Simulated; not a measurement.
Structure of amorphous Si₃₀N₄₀Cu (periodic cell):

```
CuN40Si30
1.0
    9.28594     0.00000     0.00000
    0.00000     9.28594     0.00000
    0.00000     0.00000     9.28594
Si N Cu
30 40 1
Cartesian
  3.16377   7.98201   9.26924
  5.16692   0.71679   7.97317
  7.85595   7.09628   4.06711
  8.15831   1.39577   7.74616
  3.87904   3.29410   3.66334
  5.24765   7.41287   2.05300
  2.12426   3.29140   6.08835
  4.65284   5.66364   0.26693
  8.67334   4.08349   0.27648
  0.30879   8.89126   0.42164
  1.47467   2.81670   8.44878
  3.52830   7.61588   4.92827
  7.79163   5.78865   6.80003
  2.41549   4.14583   1.37747
  7.19114   0.97952   4.87109
  5.24089   7.10000   7.21501
  1.78490   0.27217   6.83733
  0.20313   5.11116   2.49315
  0.47697   7.33902   7.85754
  6.88408   3.27085   2.77214
  4.74078   0.34495   3.12719
  6.83366   0.80687   1.00489
  5.83154   5.69055   4.46680
  4.64881   2.55855   0.89163
  2.23520   1.24552   1.80851
  7.37990   6.60077   9.06533
  4.31929   1.22319   5.83957
  0.93355   5.76516   5.15689
  8.86466   0.71191   3.07240
  2.81184   5.77541   7.26484
  0.93090   4.95025   0.93954
  4.50536   8.39684   8.13635
  6.90840   7.13039   7.47614
  2.12287   4.22771   7.58035
  9.03158   2.62218   8.68289
  5.46966   0.86107   4.60036
  3.91540   8.15536   3.35093
  2.99972   9.13368   5.74947
  1.99998   2.58371   0.76474
  0.85205   4.05182   5.23306
  2.52828   6.28513   5.53481
  2.48711   4.17534   3.07984
  8.49654   0.43731   1.40781
  3.86455   1.80250   2.49434
  5.73350   9.08674   1.83999
  4.21107   1.67304   8.89944
  4.99064   6.88227   5.51432
  7.71889   1.69164   6.23245
  8.07493   4.28620   1.97967
  2.13152   7.12980   8.13990
  6.84515   0.67460   8.58446
  3.74758   6.86928   1.13429
  7.79645   2.01676   3.57670
  1.77886   1.89343   7.03436
  7.37121   5.60642   5.17960
  6.10271   6.40615   0.80078
  5.48858   4.06776   3.66999
  6.38143   6.77332   3.24951
  6.29244   2.43668   1.38749
  2.01388   9.10625   0.77725
  0.06827   6.44290   6.50574
  7.84976   5.02988   8.40478
  8.90905   7.34068   0.10455
  0.35340   9.13689   7.77211
  0.18239   6.36325   3.64840
  8.12712   8.83692   4.21523
  4.43961   5.68370   7.83500
  4.09384   4.19689   0.91108
  3.53967   2.72935   5.26285
  1.20023   1.17154   3.14940
  0.88571   2.98542   3.71078
```

Methods: PBE, scalar-relativistic without spin-orbit coupling; r2SCAN, scalar-relativistic without spin-orbit coupling; HSE06, scalar-relativistic without spin-orbit coupling. Neutral PBE cell, which sets geometry, pressure and energy: sampling: a 2×2×2 Γ-centred mesh; Fermi-Dirac width 0.02 eV; collinear spin, started from a total moment of 1 μB. In the spin-polarised cell the level spacing at the Fermi energy can part levels of unlike spin. Exact exchange is cut at the faces of this 9 Å cell, which leaves hybrid gaps a finite-size error.

Preparation: random packing, a CHGNet melt and quench, and a DFT relaxation. N atoms were pushed apart during the dynamics, to hinder bonds among them. The hot cell started wider than the set density and was brought back towards it in steps. It is the lowest in DFT energy of 2 quenches. It is a model cell: composition and starting density were chosen by hand, and all elements were melted together. No dispersion term was used. Cooling ran many orders faster than in experiment, which tends to leave more defects and strain. One small periodic cell is one sample of the glass; other quenches scatter about these values. The volume was held where the preparation left it. Cycles of charging lowered its energy after that relaxation.

Q: Give the pressure and the spacing of the highest filled and lowest empty levels.

A: 
```yaml
Pressure on a 2×2×2 Γ-centred mesh: 4.91 GPa
Largest force and stress component on that mesh (the relaxation ran on the zone centre alone): 0.10 eV/Å and 7.3 GPa
Level spacing at the Fermi energy on a 2×2×2 Γ-centred mesh (PBE): 0.46 eV
Level spacing at the Fermi energy at the zone centre (PBE): 0.52 eV
Level spacing at the Fermi energy at the zone centre (r2SCAN): 0.85 eV
Level spacing at the Fermi energy at the zone centre (HSE06): 1.91 eV
Distance from the highest filled level to the second-lowest empty level, of either spin (PBE, zone centre): 1.90 eV
net_moment: 1.00 μB
```

Q: At PBE and the zone centre, how localised are the states just below and above the Fermi level (participation number: the atoms over which a state spreads)?

A: The highest filled state is spread over 10.9 atoms' worth, largest on Cu71, with weights by element (charge in smoothed Voronoi cells) N 0.71, Cu 0.21, Si 0.09. The lowest empty state is spread over 5.5 atoms' worth, largest on Cu71, with weights by element (charge in smoothed Voronoi cells) N 0.57, Cu 0.35, Si 0.08.

At PBE the lowest empty level is localised (a band-tail or defect state), and the next empty level lies 1.9 eV above the highest filled one at the zone centre.

Bonds are counted up to Si-Si 2.60 Å, Si-N 2.24 Å, Si-Cu 2.67 Å, N-N 1.70 Å, N-Cu 2.44 Å, Cu-Cu 2.90 Å. Two cations that share two anions don't count as bonded, nor two that share one unless they lie closer than Si-Si 2.38 Å, Si-Cu 2.60 Å, Cu-Cu 2.82 Å.

Added carriers, by PBE, scalar-relativistic without spin-orbit coupling on the zone centre alone. Charged cells keep the cell fixed and stand in a uniform background, with no image correction, at a width of 0.01 eV; where the count is odd the moment is locked at 1 μB, unless the neutral cell bore moments. Each starts from the undistorted neutral geometry alone. PBE's self-interaction favours spread-out carriers, so it can miss traps that a hybrid finds.

Q: What happens at PBE when the cell takes an extra electron and the atoms relax?

A: Relaxation lowers the charged cell by 0.42 eV. The largest moves are Si18 0.35 Å, Cu71 0.31 Å, N42 0.19 Å, N53 0.15 Å. Bonds broken: N42-Cu71. Bonds formed: Si18-N42. Made neutral again at that geometry, the cell lies +0.38 eV from the neutral start.

Q: What happens at PBE when the cell takes a hole and the atoms relax?

A: Relaxation lowers the charged cell by 0.14 eV. The largest moves are Si18 0.22 Å, N53 0.11 Å, N42 0.11 Å, Si14 0.06 Å. No bond crosses its cut-off with a change of over 0.15 Å (metal-metal contacts aside). Made neutral again at that geometry, the cell lies +0.22 eV from the neutral start.

Ahead of the cycles of charging, a PBE run started with 1 μB on atoms that lack a bond or may hold spare charge kept moments, at no lower energy.
